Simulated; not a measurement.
```
CELL_PARAMETERS angstrom
      3.65491     0.00000     0.00000
     -1.82746     3.16525     0.00000
      0.00000     0.00000    63.01029
ATOMIC_POSITIONS crystal
  Be 0.00000 0.00000 0.99997
  Se 0.00000 0.00000 0.03572
  Be 0.66667 0.33333 0.04765
  Se 0.66667 0.33333 0.08320
  Be 0.33333 0.66667 0.09516
  Se 0.33333 0.66667 0.13091
  Be 0.66667 0.33333 0.14293
  Se 0.66667 0.33333 0.17866
  Be 0.33333 0.66667 0.19059
  Se 0.33333 0.66667 0.22614
  Be 0.00000 0.00000 0.23810
  Se 0.00000 0.00000 0.27385
  Be 0.33333 0.66667 0.28579
  Se 0.33333 0.66667 0.32133
  Be 0.66667 0.33333 0.33330
  Se 0.66667 0.33333 0.36905
  Be 0.33333 0.66667 0.38098
  Se 0.33333 0.66667 0.41653
  Be 0.00000 0.00000 0.42850
  Se 0.00000 0.00000 0.46425
  Be 0.33333 0.66667 0.47626
  Se 0.33333 0.66667 0.51199
  Be 0.00000 0.00000 0.52392
  Se 0.00000 0.00000 0.55947
  Be 0.66667 0.33333 0.57144
  Se 0.66667 0.33333 0.60719
  Be 0.00000 0.00000 0.61912
  Se 0.00000 0.00000 0.65467
  Be 0.33333 0.66667 0.66663
  Se 0.33333 0.66667 0.70238
  Be 0.00000 0.00000 0.71432
  Se 0.00000 0.00000 0.74986
  Be 0.66667 0.33333 0.76183
  Se 0.66667 0.33333 0.79758
  Be 0.00000 0.00000 0.80960
  Se 0.00000 0.00000 0.84532
  Be 0.66667 0.33333 0.85726
  Se 0.66667 0.33333 0.89280
  Be 0.33333 0.66667 0.90477
  Se 0.33333 0.66667 0.94052
  Be 0.66667 0.33333 0.95245
  Se 0.66667 0.33333 0.98800
```

Method: PBE (plane waves to 420 eV, PAW). Scalar-relativistic, without spin–orbit coupling; PBE gaps are too small against experiment. Its k-point mesh 9×9×1, Fermi–Dirac width 0.01 eV.

Task: Which polytype is this, and how does it compare with the cubic form?

Result: BeSe 21R (hchhchc), stacking ACBCBABCBABACABACACBC, hexagonality 57 %, space group R3m (a stacking that need not occur in nature); +3.0 meV/atom against 3C, layer spacing over a = 0.8209 (ideal 0.8165).
